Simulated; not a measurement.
# B: response to strain and stress

Take B in a hypothetical four-atom cell (space group Cmce, No. 64), relaxed at zero pressure, as the base. It isn't boron's ambient form, which is built of B₁₂ icosahedra.

```
CELL_PARAMETERS angstrom
      1.46896    -2.66222     0.00000
      1.46896     2.66222     0.00000
      0.00000     0.00000     3.26387
ATOMIC_POSITIONS crystal
  B  0.34406 0.65594 0.59016
  B  0.65594 0.34406 0.40984
  B  0.84406 0.15594 0.90984
  B  0.15594 0.84406 0.09016
```

Cartesian axes are those of the cell as printed.

Atoms relax in every strained cell; under biaxial strain the out-of-plane vector relaxes, under stress the whole cell.

All numbers come from PBE/PAW, no spin-orbit coupling.

```csv
variant,pressure,volume per atom
base,0.0 GPa,6.38 Å³
isotropic strain −5.92 %,(withheld),5.31 Å³
isotropic strain −2.16 %,19.3 GPa,5.98 Å³
isotropic strain −0.91 %,7.6 GPa,6.21 Å³
isotropic strain +3.60 %,(withheld),7.10 Å³
isotropic strain +4.48 %,-27.3 GPa,7.28 Å³
uniaxial strain ε_xx = +1.34 %,(withheld),6.47 Å³
uniaxial strain ε_xx = +2.44 %,-5.9 GPa,6.54 Å³
uniaxial strain ε_zz = −1.02 %,(withheld),6.32 Å³
tensor shear ε_xz = +0.62 %,0.0 GPa,6.38 Å³
```

Q: Some entries are withheld; estimate them.

A: 
- isotropic strain −5.92 %, pressure: 66.4 GPa
- isotropic strain +3.60 %, pressure: -23.1 GPa
- uniaxial strain ε_xx = +1.34 %, pressure: -3.4 GPa
- uniaxial strain ε_zz = −1.02 %, pressure: 2.7 GPa

For a metal this mesh is rough: anisotropic stresses are uncertain by several tenths of a GPa, and small strain energies follow. No symmetry-breaking start was tried, so stability is untested. The cell may lie outside the range where this phase exists.
